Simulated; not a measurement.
For antifluorite K₂O, PBEsol (PAW) gives:

- lattice constant a = 6.335 Å
- bulk modulus B0 = 30.9 GPa
- cohesive energy = 2.82 eV/atom
- band gap at the measured cell = 1.71 eV

Q: What does HSE06 (PAW) give for the same quantities?

A: 
- lattice constant a: 6.396 Å (grows by 1.0 %)
- bulk modulus: 31.1 GPa (stays essentially unchanged)
- cohesive energy: 2.44 eV/atom (decreases by 0.38 eV/atom)
- band gap at the measured cell: 3.01 eV (goes up by 1.30 eV)

For comparison: lattice constant a 6.440 Å (measured, temperature not stated, no zero-point or thermal correction; as tabulated in Syrotyuk et al. (2015), arXiv:1510.06546).

Changes are worked out from the printed values.

Unless a cell is named, each level is at its own relaxed cell (PBEsol 21.19, HSE06 21.80 Å³/atom).

Density-functional gaps are differences of (generalised) Kohn–Sham levels.

The program's density-functional and Hartree–Fock values are scalar-relativistic unless marked +SOC, with PAW data made under PBE.
